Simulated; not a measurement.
# Alloy series in InN

The reference is InN in the zinc blende structure (space group F-43m, No. 216; a = 5.049 Å).

The other end (x = 1) is GaN in the zinc blende structure (space group F-43m, No. 216): 11.76 Å³/atom, gap 1.54 eV; this end may not be an ambient phase.

Ga replaces a fraction x of In; each row is one arrangement (x, atoms in the cell, starting space group or random), fully relaxed.

Levels (PAW): PBE (420 eV, no SOC); PBEsol (420 eV, no SOC).

The base cell above is that of PBE; each level relaxes its own structures.

```tsv
case	volume per atom, PBE	volume per atom, PBEsol
x(Ga) = 0.25, 8 atoms, I-42m	14.89 Å³	14.35 Å³
x(Ga) = 0.5, 4 atoms, R3m	13.89 Å³	[?]
x(Ga) = 0.75, 8 atoms, I-42m	12.73 Å³	[?]
```

Problem. Some entries are withheld; estimate them.

Solution. 
- x(Ga) = 0.5, 4 atoms, R3m, volume per atom, PBEsol: 13.40 Å³
- x(Ga) = 0.75, 8 atoms, I-42m, volume per atom, PBEsol: 12.30 Å³

PBE lies above PBEsol in every row, by 0.43 Å³ to 0.53 Å³. They put the cases in the same order.

These are small ordered cells, not random alloys; other orderings at the same x differ. Whether these cells are dynamically stable was not tested. The final runs are not spin-polarised. This is not the structure that InN has at room temperature and ambient pressure. This is not the structure that GaN has at room temperature and ambient pressure.
